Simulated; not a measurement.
# MgTe: response to strain

Take MgTe in the zinc blende structure (space group F-43m, No. 216; a = 6.4393 Å) as the base. Axes: x, y, z lie along the cube axes.

Strains are applied to the cell and any free atomic positions relax; under biaxial strain the out-of-plane vector relaxes too.

Computed with PBEsol (PAW; 420 eV plane waves; no spin-orbit coupling).

Candidates:
(a) biaxial strain +2.08 %, plane normal [111], relaxed out of plane
(b) biaxial strain −2.08 %, plane normal [111], relaxed out of plane
(c) biaxial strain −1.25 %, plane normal [111], relaxed out of plane

Problem. Order them by out-of-plane strain, lowest first.

Solution. (a) biaxial strain +2.08 %, plane normal [111], relaxed out of plane (-1.80 %), (c) biaxial strain −1.25 %, plane normal [111], relaxed out of plane (+1.07 %), (b) biaxial strain −2.08 %, plane normal [111], relaxed out of plane (+1.79 %)

Whether these cells are dynamically stable was not tested.
